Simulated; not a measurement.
## MoP, point defects

Base system: a 20-atom supercell of MoP (space group P-6m2, No. 187) at its relaxed geometry.

```xyz
20
Lattice="6.4818 0.0000 -3.1954 -3.2409 5.6134 0.0000 3.2409 0.0000 6.3909" Properties=species:S:1:pos:R:3 pbc="T T T"
Mo     0.0000     0.0000     0.0000
Mo     4.8613     2.8067    -3.1954
Mo     3.2409     0.0000     0.0000
Mo     3.2409     0.0000     3.1954
Mo     1.6204     2.8067     0.0000
Mo     1.6204     2.8067     3.1954
Mo     6.4818     0.0000     0.0000
Mo     6.4818     0.0000     3.1954
Mo     4.8613     2.8067     0.0000
Mo     4.8613     2.8067     3.1954
P      1.6204     0.9356     1.5977
P      0.0000     3.7423     1.5977
P      4.8613     0.9356     1.5977
P      4.8613     0.9356     4.7932
P      3.2409     3.7423     1.5977
P      3.2409     3.7423     4.7932
P      8.1022     0.9356     1.5977
P      4.8613     0.9356    -1.5977
P      6.4818     3.7423     1.5977
P      3.2409     3.7423    -1.5977
```

One neutral defect a cell, atoms relaxed at fixed cell.

All numbers come from PBE/PAW, no spin-orbit coupling, earlier PAW set.

| change | largest displacement of a host atom from its site in the perfect cell | pressure | energy gained by relaxation |
|---|---|---|---|
| perfect supercell | – | 0.0 GPa | – |
| Si on a P site, symmetric start | 0.03 Å | 1.0 GPa | 0.06 eV |
| P vacancy, symmetric start | 0.08 Å | -3.8 GPa | 0.17 eV |
| Li interstitial (started 2.03 Å from the nearest host atom) | (withheld) | (withheld) | – |
| N on a P site, symmetric start | 0.11 Å | -6.2 GPa | 0.43 eV |
| S on a P site, symmetric start | 0.01 Å | 0.0 GPa | 0.00 eV |

**Question.** Complete the table.

**Answer.** 
- Li interstitial (started 2.03 Å from the nearest host atom), largest displacement of a host atom from its site in the perfect cell: 0.15 Å
- Li interstitial (started 2.03 Å from the nearest host atom), pressure: 5.8 GPa

The cell is small, so the values are those of an ordered compound at a high defect concentration; dilute-limit values will differ. Defects with a symmetric start kept the site's symmetry and may sit on a saddle; the others started slightly shaken. The final runs are not spin-polarised. An odd electron count without spin: Mo10SiP9, MoP, Mo10P9, LiMo10P10 and Mo10P9S.
